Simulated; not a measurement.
A run: WS2 with a change (S → P); the program, PBE-D3(BJ), PAW, cutoff 420 eV, no spin-orbit coupling.

Input:

Input:
```yaml
crystal:
  lattice:
    - [2.9882467962, 0, 0]
    - [-1.4941233981, 2.5878976383, 0]
    - [0, 0, 11.9907846187]
  atoms:
    - { symbol: W, position: [0.3333333333, 0.6666666667, 0.25] }
    - { symbol: W, position: [0.6666666667, 0.3333333333, 0.75] }
    - { symbol: P, position: [0.3333333333, 0.6666666667, 0.6019836898] }
    - { symbol: P, position: [0.6666666667, 0.3333333333, 0.1019836898] }
    - { symbol: P, position: [0.6666666667, 0.3333333333, 0.3980163102] }
    - { symbol: P, position: [0.3333333333, 0.6666666667, 0.8980163102] }
basis: { ecutwfc: 420, ecutrho_ratio: 4, xc_grid: 2, fft_grid_basis: typed }
kpoints: { mp_grid: { grid: [18, 18, 4] } }
hamiltonian:
  xc: pbe
  dispersion: d3bj
  pseudopotentials: { kind: paw }
scf: { occupations: { method: fermi_dirac, width: 0.05 }, convergence: { dr2_threshold: 0.0000000006 } }
output: { forces: true, stress: true }
checkpoint: { write: state.ck, write_every: 1000 }
```

Output (explanatory and most iteration lines left out):

```
Pseudopotential: W, paw, valence charge 14
Pseudopotential: P, paw, valence charge 5
Crystal: 6 atoms, lattice volume = 92.728 Å³
Basis set: ecut = 420 eV, 1757 PW (Γ), exchange–correlation on 40×40×162 points (8 copies of the dense FFT grid, shifted against one another)
Bands: 30, of which v1, the nominal top of the filled ones, is band 24 counted from 1 (23 counted from 0)
Symmetry: 24 space group operations
Space group: P63/mmc (ITA 194), of the structure as read, at distance tolerance 4.5e-5 Å
k-points: 111 of 1296
Functional: x = pbe(κ = 0.804, μ = 0.2195149727645171), c = pbe(β = 0.06672455060314922)
SCF iter   1: F=—  HF=-23794.925338 eV  |F-HF|=—  |Δ(HF+E_count)|=         —  Δρ=5.47e-3  dr2=3.85e-2  ethr=1.77e-3  ⟨swp⟩=6.5  Hψ=16215  notcnv=0
SCF iter   2: F=—  HF=-23794.924649 eV  |F-HF|=—  |Δ(HF+E_count)|=   6.89e-4  Δρ=3.05e-3  dr2=1.11e-2  ethr=8.03e-5  ⟨swp⟩=1.3  Hψ=4256  notcnv=0
SCF 1 converged in 8 iterations: F = -23794.924894 eV  dr2 = 4.94e-11
SCF converged after 8 iterations
Free energy (F): -23794.924894 eV
Internal energy: -23794.895414 eV  (E = F + TS)
E sigma→0 (E₀):  -23794.910154 eV
Entropy (-TS):   -0.029480 eV (-4.913 meV/atom)
Fermi energy:    13.810876 eV
  E_disp       = -3.226606  (pairwise vdW)
--- Forces (eV/Å), atoms counted from 1 ---
  atom   1  W      0.00000000    -0.00000000     0.00000000
  atom   2  W      0.00000000     0.00000000     0.00000000
  atom   3  P     -0.00000000    -0.00000000    -0.00014424
  atom   4  P     -0.00000000     0.00000000    -0.00014424
  atom   5  P     -0.00000000     0.00000000     0.00014424
  atom   6  P     -0.00000000    -0.00000000     0.00014424
--- Stress (GPa, compression-positive) ---
       -0.005327       0.000000       0.000000
        0.000000      -0.005327       0.000000
        0.000000       0.000000       0.002456
  P = ⅓ Tr σ = -0.0027 GPa (-0.027 kbar)
```

No phonon test of stability was made. All final runs are without spin polarisation. The cell was made from WS2 by this change: S → P; the result is a hypothetical phase, not in the database extracts checked. WP2 has a high density of states at the Fermi level and may be magnetic at this level.
